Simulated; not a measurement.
A structure of MgI2 on MgI2 on MgI2 on MgI2 (MgI2 octahedral (1T); facing atoms over hollows or bridges) off equilibrium:

```
CELL_PARAMETERS angstrom
      4.13330     0.00000     0.00000
     -2.06665     3.57955     0.00000
      0.00000     0.00000    40.90000
ATOMIC_POSITIONS crystal
  I  0.66667 0.33333 0.22005
  Mg 0.00000 0.00000 0.26161
  I  0.33333 0.66667 0.30318
  I  0.66667 0.33333 0.37897
  Mg 0.33333 0.66667 0.42054
  I  0.00000 0.00000 0.46210
  I  0.66667 0.33333 0.53790
  Mg 0.00000 0.00000 0.57946
  I  0.33333 0.66667 0.62103
  I  0.66667 0.33333 0.69682
  Mg 0.33333 0.66667 0.73839
  I  0.00000 0.00000 0.77995
```

Calculation: PBE+D3(BJ) (plane waves to 420 eV, PAW). Spin–orbit coupling is left out. Its k-point mesh 9×9×1, Fermi–Dirac width 0.01 eV. A dipole correction is on.

What forces act on the atoms (eV/Å, in the order given)?


```tsv
atom	Fx	Fy	Fz
I1	0.000	0.000	0.106
Mg2	0.000	0.000	0.001
I3	0.000	0.000	-0.334
I4	0.000	0.000	0.340
Mg5	0.000	0.000	0.010
I6	0.000	0.000	-0.347
I7	0.000	0.000	0.338
Mg8	0.000	0.000	0.009
I9	0.000	0.000	-0.350
I10	0.000	0.000	0.325
Mg11	0.000	0.000	0.008
I12	0.000	0.000	-0.108
```
